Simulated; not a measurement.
Cubic perovskite PbTiO₃ (cubic high-temperature phase) was calculated with PBEsol (plane waves, PAW).

Settings: plane-wave cutoff 520 eV, 6×6×6 k mesh, no spin polarisation, scalar-relativistic PAW data made under PBE.

Cell (relaxed at this level):

```
PbTiO3
1.0
    3.91937     0.00000     0.00000
    0.00000     3.91937     0.00000
    0.00000     0.00000     3.91937
Ti Pb O
1 1 3
Direct
  0.50000   0.50000   0.50000
  0.00000   0.00000   0.00000
  0.50000   0.00000   0.50000
  0.00000   0.50000   0.50000
  0.50000   0.50000   0.00000
```

**Question.** Give the computed elastic constant C12, polycrystal shear modulus (Hill average), elastic constant C44, Voigt–Reuss–Hill bulk modulus and elastic constant C11.

**Answer.** 
elastic constant C12: 127 GPa
polycrystal shear modulus (Hill average): 98.9 GPa
elastic constant C44: 101 GPa
Voigt–Reuss–Hill bulk modulus: 191 GPa
elastic constant C11: 318 GPa

Note: the relaxation could not lower the start's symmetry, so the cell can be a saddle point above a distorted one.

Elastic constants are with the ions relaxed.

Spin–orbit coupling is not included; it can shift volumes and moduli of such heavy elements.

Static lattice: no zero-point or thermal effects.

Computing time: around 60 core-seconds (rough).
